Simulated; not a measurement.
Start of a relaxation of yttrium metal in 2H stacking (hcp, its stable form at ambient conditions):

```
CELL_PARAMETERS angstrom
      3.57796     0.00000     0.00000
     -1.78898     3.09860     0.00000
      0.00000     0.00000     5.84278
ATOMIC_POSITIONS crystal
  Y  0.00000 0.00000 0.00000
  Y  0.33333 0.66667 0.50000
```

Calculation: PBE (plane waves to 420 eV, PAW). Scalar-relativistic, without spin–orbit coupling. Its k-point mesh 27×27×24, Fermi–Dirac width 0.1 eV.

Held fixed: nothing of the cell; free forces relaxed under 0.01 eV/Å.

**Question.** What does it relax into, and how much energy is released?

**Answer.** The energy falls by 0.018 eV, and the end has space group P6_3/mmc, which the start had and the run cannot lower.

```
CELL_PARAMETERS angstrom
      3.65287     0.00000     0.00000
     -1.82643     3.16347     0.00000
      0.00000     0.00000     5.70340
ATOMIC_POSITIONS crystal
  Y  0.00000 0.00000 0.00000
  Y  0.33333 0.66667 0.50000
```
